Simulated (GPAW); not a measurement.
## Equation of state of antifluorite Be2C (space group 225): energy against volume (GPAW, PBEsol)

```yaml
crystal:
  lattice:
    - [0.00000, 2.10699, 2.10699]
    - [2.10699, 0.00000, 2.10699]
    - [2.10699, 2.10699, 0.00000]
  atoms:
    - { symbol: Be, position: [0.25000, 0.25000, 0.25000] }
    - { symbol: Be, position: [0.75000, 0.75000, 0.75000] }
    - { symbol: C, position: [0.00000, 0.00000, 0.00000] }
```

Method: PBEsol, GPAW PAW datasets PBEsol (made by gpaw-setup) (plane waves; GPAW). Settings: mode = pw; ecut = 1040 eV; xc = PBEsol; kpts = 13 13 13; mesh shift (steps) = 0 0 0; occupations.name = fermi-dirac; occupations.width = 0.01 eV; nbands = -4; convergence.bands = -2; symmetry.symmorphic = false; symmetry.tolerance = 0.0005; maxiter = 150. The cell above is the first row's. The rows scale it uniformly. In all rows fractional positions and the k mesh are held. E is the free energy at the stated smearing, counted from the lowest row.

| V (Å^3/atom) | E (meV/atom) |
|---|---|
| 6.236 | ? |
| 6.371 | 9.59 |
| 6.507 | 2.80 |
| 6.643 | 0.00 |
| 6.778 | 0.83 |
| 6.914 | 4.97 |
| 7.049 | 12.14 |
| 7.185 | 22.07 |
| 7.320 | 34.53 |

The 8 complete rows are fitted with the third-order Birch-Murnaghan form, a cubic in V^(-2/3), E against V. With u = V^(-2/3) - 0.278, the rows have u = 0.012979, 0.008910, 0.004981, 0.001211, -0.002463, -0.005992, -0.009435, -0.012748. Least squares gives E = 1.828 - 975.85·u + 122963·u² - 131338·u³. Residuals (row less fit): 0.001, -0.002, -0.002, 0.004, -0.009, 0.022, -0.022, 0.007; standard error 0.016 (degrees of freedom: 4). Its minimum lies at u = 0.003994, so V0 = (0.281994)^(-3/2) = 6.678. There d²E/du² = 242800 and d³E/du³ = -788000, so B0 = (4/9) × 6.678^(-7/3) × 242800 × 0.160218 = 206 GPa (the last factor turns the table's units into GPa), and B0' = 4 + (2/3) × 0.281994 × (-788000)/242800 = 3.4. The program's pressures in the fitted runs (not shown) pass through zero at V = 6.67, 0.06 % from this V0.

Estimate the missing E (V = 6.236); what did the run itself give?

u = 0.017163, so E = 1.828 - 975.85 × 0.017163 + 122963 × 0.017163² - 131338 × 0.017163³ = 20.637 meV/atom. The calculation gives 20.75 meV/atom, 0.113 meV/atom above the prediction (0.3 % of the range of E in the table). The row lies outside the fitted rows, so this is an extrapolation. From the scatter of the fitted rows alone, a prediction at this place has a standard error of 0.049 meV/atom, so the miss is 2.3 times that.

Carrying the step between the two nearest rows on in a straight line would have given 16.33, off by 4.42; series whose last step already gives the withheld value aren't shown. The scan was laid around a cell of about the measured size, scaled by a guess for this functional. The runs keep the symmetry of the cell, so they don't test it for distortions. Cutoffs and mesh are single choices, not tested for convergence of this quantity. Series with a scatter that would blur these digits, or in which a gap closes, are not shown. Nor are scans whose minimum lies at an end fitted in this form.
